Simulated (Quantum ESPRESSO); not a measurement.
Convergence series on ScPt₃ (P1, 4 atoms in the cell)

```xyz
4
Lattice="3.9540 0.0000 0.0000 0.0000 3.9540 0.0000 0.0000 0.0000 3.9540" Properties=species:S:1:pos:R:3 pbc="T T T"
Sc     0.0191     0.0161    -0.0068
Pt    -0.0366     1.9197     1.9936
Pt     1.9284    -0.0840     1.9524
Pt     2.0431     2.1022     0.0149
```

Method of the run: PBEsol, GBRV 1.5 ultrasoft (PBESOL) pseudopotentials (plane waves; Quantum ESPRESSO 7.5).

The starting cell comes from a database of published, mostly measured structures (it also holds non-ambient and calculated ones), without a prior relaxation at this level. Its atoms were displaced at random from the sites of space group no. 221. Spin polarisation is off. In the base run, forces exceed 1 eV/Å.

Held fixed: ecutwfc = 50 Ry; ecutrho = 400 Ry; occupations = smearing; smearing = marzari-vanderbilt; degauss = 0.019992 Ry; potentials = {Sc: sc_pbesol_v1.uspp.F.UPF, Pt: pt_pbesol_v1.4.uspp.F.UPF}; K_POINTS = automatic 6 6 6 0 0 0; mixing_beta = 0.4.

ΔF is the free energy per atom less that of the last row (7.3e-14 Ry).

The series runs over conv_thr = 0.0073 Ry; 0.00073 Ry; 7.3e-05 Ry; 7.3e-06 Ry; 7.3e-07 Ry; 7.3e-08 Ry; 7.3e-10 Ry; 1e-10 Ry; 7.3e-12 Ry; 7.3e-14 Ry.

Q: From which setting on does the pressure stay within 1 GPa of the last one?

A: From conv_thr = 7.3e-05 Ry on; the one before it is off by 1.2 GPa. The value it settles on is 1.6 GPa at this level of theory and with the other settings as held.

```tsv
conv_thr	ΔF (meV/atom)	pressure (GPa)	largest force (eV/Å)	iterations
0.0073 Ry	4.1	-6.12	2.121	8
0.00073 Ry	0.30	2.79	2.093	9
7.3e-05 Ry	0.04	2.23	2.098	10
7.3e-06 Ry	0.00	1.56	2.098	11
7.3e-07 Ry	0.00	1.51	2.096	12
7.3e-08 Ry	0.00	1.67	2.097	13
7.3e-10 Ry	0.00	1.63	2.098	15
1e-10 Ry	0.00	1.63	2.098	15
7.3e-12 Ry	0.00	1.63	2.098	16
7.3e-14 Ry	0.00	1.63	2.098	18
```
